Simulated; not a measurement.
Starting geometry of a relaxation of a model of hydrogenated amorphous carbon (C120H32), as a machine-learned potential (CHGNet) left it. It is a model cell: composition and starting density were chosen by hand, and all elements were melted together.

```yaml
crystal:
  lattice:
    - [11.50214, 0.00000, 0.00000]
    - [0.00000, 11.50214, 0.00000]
    - [0.00000, 0.00000, 11.50214]
  atoms:
    - { symbol: C, position: [0.94099, 0.02101, 0.62747] }
    - { symbol: C, position: [0.65424, 0.74217, 0.13931] }
    - { symbol: C, position: [0.12558, 0.26725, 0.83680] }
    - { symbol: C, position: [0.65059, 0.33696, 0.13847] }
    - { symbol: C, position: [0.78149, 0.28536, 0.53080] }
    - { symbol: C, position: [0.84419, 0.60825, 0.73005] }
    - { symbol: C, position: [0.29720, 0.84756, 0.97905] }
    - { symbol: C, position: [0.51678, 0.90738, 0.36086] }
    - { symbol: C, position: [0.10835, 0.57972, 0.19565] }
    - { symbol: C, position: [0.67937, 0.17721, 0.27199] }
    - { symbol: C, position: [0.75828, 0.16309, 0.88114] }
    - { symbol: C, position: [0.20147, 0.34966, 0.77764] }
    - { symbol: C, position: [0.46351, 0.41891, 0.33319] }
    - { symbol: C, position: [0.17051, 0.52403, 0.91428] }
    - { symbol: C, position: [0.55628, 0.52324, 0.53403] }
    - { symbol: C, position: [0.35865, 0.43761, 0.39849] }
    - { symbol: C, position: [0.81149, 0.30339, 0.64730] }
    - { symbol: C, position: [0.81561, 0.88364, 0.20625] }
    - { symbol: C, position: [0.07273, 0.89359, 0.19679] }
    - { symbol: C, position: [0.11464, 0.02245, 0.48996] }
    - { symbol: C, position: [0.17825, 0.75650, 0.40823] }
    - { symbol: C, position: [0.30191, 0.39569, 0.01870] }
    - { symbol: C, position: [0.34853, 0.47484, 0.51285] }
    - { symbol: C, position: [0.64324, 0.46367, 0.11510] }
    - { symbol: C, position: [0.90563, 0.80540, 0.26326] }
    - { symbol: C, position: [0.73130, 0.81872, 0.15480] }
    - { symbol: C, position: [0.64839, 0.55596, 0.61266] }
    - { symbol: C, position: [0.37990, 0.89923, 0.04605] }
    - { symbol: C, position: [0.23697, 0.02895, 0.48738] }
    - { symbol: C, position: [0.77476, 0.99317, 0.26053] }
    - { symbol: C, position: [0.70509, 0.19285, 0.49609] }
    - { symbol: C, position: [0.54927, 0.50621, 0.31636] }
    - { symbol: C, position: [0.19824, 0.46871, 0.01638] }
    - { symbol: C, position: [0.73702, 0.61102, 0.55136] }
    - { symbol: C, position: [0.26724, 0.82798, 0.40223] }
    - { symbol: C, position: [0.56937, 0.43204, 0.75987] }
    - { symbol: C, position: [0.22979, 0.18624, 0.63733] }
    - { symbol: C, position: [0.31415, 0.64619, 0.72320] }
    - { symbol: C, position: [0.72806, 0.08704, 0.19586] }
    - { symbol: C, position: [0.40039, 0.26847, 0.18436] }
    - { symbol: C, position: [0.14253, 0.92001, 0.09980] }
    - { symbol: C, position: [0.15843, 0.12070, 0.00561] }
    - { symbol: C, position: [0.92094, 0.36545, 0.36486] }
    - { symbol: C, position: [0.85506, 0.21424, 0.83137] }
    - { symbol: C, position: [0.58788, 0.55669, 0.41825] }
    - { symbol: C, position: [0.66555, 0.76359, 0.41874] }
    - { symbol: C, position: [0.75175, 0.57557, 0.93120] }
    - { symbol: C, position: [0.87262, 0.59452, 0.97879] }
    - { symbol: C, position: [0.05875, 0.19316, 0.76036] }
    - { symbol: C, position: [0.06045, 0.65365, 0.73048] }
    - { symbol: C, position: [0.72792, 0.17590, 0.00218] }
    - { symbol: C, position: [0.25765, 0.71918, 0.79969] }
    - { symbol: C, position: [0.59573, 0.53931, 0.19563] }
    - { symbol: C, position: [0.17741, 0.04059, 0.08997] }
    - { symbol: C, position: [0.74815, 0.56724, 0.79800] }
    - { symbol: C, position: [0.43548, 0.99865, 0.81128] }
    - { symbol: C, position: [0.10228, 0.29687, 0.26578] }
    - { symbol: C, position: [0.18187, 0.82715, 0.02805] }
    - { symbol: C, position: [0.91486, 0.04044, 0.74389] }
    - { symbol: C, position: [0.12076, 0.71757, 0.03448] }
    - { symbol: C, position: [0.45610, 0.47185, 0.58032] }
    - { symbol: C, position: [0.35153, 0.33339, 0.10369] }
    - { symbol: C, position: [0.13986, 0.69320, 0.81777] }
    - { symbol: C, position: [0.29660, 0.10349, 0.56807] }
    - { symbol: C, position: [0.11963, 0.56171, 0.31890] }
    - { symbol: C, position: [0.09878, 0.64021, 0.92915] }
    - { symbol: C, position: [0.65167, 0.52466, 0.73198] }
    - { symbol: C, position: [0.07486, 0.69016, 0.14477] }
    - { symbol: C, position: [0.10081, 0.36318, 0.16270] }
    - { symbol: C, position: [0.16006, 0.62816, 0.40933] }
    - { symbol: C, position: [0.57221, 0.22887, 0.81013] }
    - { symbol: C, position: [0.60128, 0.34673, 0.84259] }
    - { symbol: C, position: [0.30647, 0.94004, 0.41989] }
    - { symbol: C, position: [0.48719, 0.30078, 0.27872] }
    - { symbol: C, position: [0.33592, 0.80403, 0.86266] }
    - { symbol: C, position: [0.06528, 0.63694, 0.60712] }
    - { symbol: C, position: [0.11181, 0.15088, 0.65898] }
    - { symbol: C, position: [0.69171, 0.63474, 0.42933] }
    - { symbol: C, position: [0.61265, 0.27493, 0.23776] }
    - { symbol: C, position: [0.41603, 0.97295, 0.37222] }
    - { symbol: C, position: [0.38940, 0.89279, 0.78302] }
    - { symbol: C, position: [0.95012, 0.14479, 0.79509] }
    - { symbol: C, position: [0.86096, 0.94623, 0.56711] }
    - { symbol: C, position: [0.66899, 0.37248, 0.94147] }
    - { symbol: C, position: [0.96405, 0.61893, 0.90871] }
    - { symbol: C, position: [0.74186, 0.08348, 0.07743] }
    - { symbol: C, position: [0.13376, 0.47598, 0.12775] }
    - { symbol: C, position: [0.15893, 0.59026, 0.53247] }
    - { symbol: C, position: [0.43811, 0.08813, 0.72526] }
    - { symbol: C, position: [0.01683, 0.78577, 0.20777] }
    - { symbol: C, position: [0.68263, 0.28493, 0.03078] }
    - { symbol: C, position: [0.95514, 0.66838, 0.55244] }
    - { symbol: C, position: [0.02259, 0.29300, 0.35407] }
    - { symbol: C, position: [0.79891, 0.94068, 0.46604] }
    - { symbol: C, position: [0.76748, 0.82317, 0.42366] }
    - { symbol: C, position: [0.76758, 0.02284, 0.37871] }
    - { symbol: C, position: [0.40271, 0.30363, 0.70521] }
    - { symbol: C, position: [0.84550, 0.34062, 0.44700] }
    - { symbol: C, position: [0.14774, 0.20374, 0.93643] }
    - { symbol: C, position: [0.40228, 0.06442, 0.61136] }
    - { symbol: C, position: [0.87516, 0.77637, 0.37623] }
    - { symbol: C, position: [0.21099, 0.47210, 0.79905] }
    - { symbol: C, position: [0.07072, 0.97335, 0.29283] }
    - { symbol: C, position: [0.54979, 0.80956, 0.42370] }
    - { symbol: C, position: [0.06325, 0.94205, 0.40612] }
    - { symbol: C, position: [0.46769, 0.20892, 0.74791] }
    - { symbol: C, position: [0.67705, 0.48378, 0.99176] }
    - { symbol: C, position: [0.47115, 0.40915, 0.68678] }
    - { symbol: C, position: [0.27571, 0.28557, 0.69608] }
    - { symbol: C, position: [0.71272, 0.13678, 0.39021] }
    - { symbol: C, position: [0.95198, 0.62829, 0.78694] }
    - { symbol: C, position: [0.65334, 0.14056, 0.82249] }
    - { symbol: C, position: [0.84367, 0.62949, 0.60512] }
    - { symbol: C, position: [0.84236, 0.31838, 0.75410] }
    - { symbol: C, position: [0.05370, 0.06617, 0.58820] }
    - { symbol: C, position: [0.26294, 0.53476, 0.70467] }
    - { symbol: C, position: [0.06788, 0.81896, 0.45387] }
    - { symbol: C, position: [0.57378, 0.65776, 0.15859] }
    - { symbol: C, position: [0.24729, 0.51816, 0.58020] }
    - { symbol: C, position: [0.96262, 0.74155, 0.45568] }
    - { symbol: H, position: [0.57858, 0.94021, 0.29748] }
    - { symbol: H, position: [0.48154, 0.68395, 0.15664] }
    - { symbol: H, position: [0.45281, 0.00014, 0.56257] }
    - { symbol: H, position: [0.75648, 0.61165, 0.36339] }
    - { symbol: H, position: [0.88131, 0.58769, 0.07275] }
    - { symbol: H, position: [0.45953, 0.02021, 0.90062] }
    - { symbol: H, position: [0.48299, 0.76080, 0.47005] }
    - { symbol: H, position: [0.10341, 0.47215, 0.34500] }
    - { symbol: H, position: [0.38941, 0.17293, 0.17757] }
    - { symbol: H, position: [0.41476, 0.06117, 0.33755] }
    - { symbol: H, position: [0.83587, 0.87496, 0.62571] }
    - { symbol: H, position: [0.70738, 0.65816, 0.95460] }
    - { symbol: H, position: [0.16991, 0.23044, 0.26681] }
    - { symbol: H, position: [0.03440, 0.23072, 0.42410] }
    - { symbol: H, position: [0.08791, 0.30606, 0.08669] }
    - { symbol: H, position: [0.87947, 0.39823, 0.78936] }
    - { symbol: H, position: [0.22439, 0.07291, 0.16741] }
    - { symbol: H, position: [0.39432, 0.67395, 0.68114] }
    - { symbol: H, position: [0.09195, 0.82890, 0.54699] }
    - { symbol: H, position: [0.35083, 0.39949, 0.93686] }
    - { symbol: H, position: [0.08063, 0.06541, 0.27129] }
    - { symbol: H, position: [0.90772, 0.43410, 0.30069] }
    - { symbol: H, position: [0.38729, 0.87002, 0.69102] }
    - { symbol: H, position: [0.35833, 0.93800, 0.12956] }
    - { symbol: H, position: [0.27930, 0.40531, 0.35768] }
    - { symbol: H, position: [0.65407, 0.15200, 0.56433] }
    - { symbol: H, position: [0.46905, 0.23838, 0.34907] }
    - { symbol: H, position: [0.63451, 0.05371, 0.78882] }
    - { symbol: H, position: [0.41541, 0.75383, 0.88671] }
    - { symbol: H, position: [0.77579, 0.00148, 0.04319] }
    - { symbol: H, position: [0.85079, 0.98454, 0.78655] }
    - { symbol: H, position: [0.47111, 0.89863, 0.01997] }
```

All values below come from PBE-D3(BJ), scalar-relativistic without spin-orbit coupling (plane waves to 420 eV, PAW). Sampling: one k-point at (1/4, 1/4, 1/4); Fermi-Dirac width 0.05 eV; no spin polarisation. One k-point is coarse where levels lie close to the Fermi energy, as here: forces can move by some tenths of an eV/Å on a denser mesh. The cell may change its volume and shape.

Cut-offs for bonds: C-C 1.76 Å, C-H 1.30 Å, H-H 0.90 Å.

Problem. What does the relaxation do?

Solution. The energy falls by 32 meV/atom in 21 steps, and the largest force component goes from 2.68 to 0.022 eV/Å. The run converged. The volume changes by +0.0 %, to 1521.8 Å³ (the energy change holds a step of up to some meV/atom where a fresh plane-wave basis is taken at the new cell). Stress components of up to 0.1 GPa stay. Mean coordination at one set of cut-offs (metal atoms count anions alone where O, N, F or Cl are present): C 2.98 to 2.98, H 1.00 to 1.00. A later run seeded with moments kept them and lay lower, so this end isn't the lowest state found.

Problem. Which 6 atoms move most, and how (Å, apart from the cell's own change and a common shift)?

Solution. 
```csv
atom,dx,dy,dz
H143,-1.30,0.75,0.45
H135,0.82,-0.15,0.44
H144,-0.07,-0.85,0.29
H122,0.20,0.11,0.71
H145,0.24,-0.61,0.34
H136,0.35,-0.26,-0.58
```
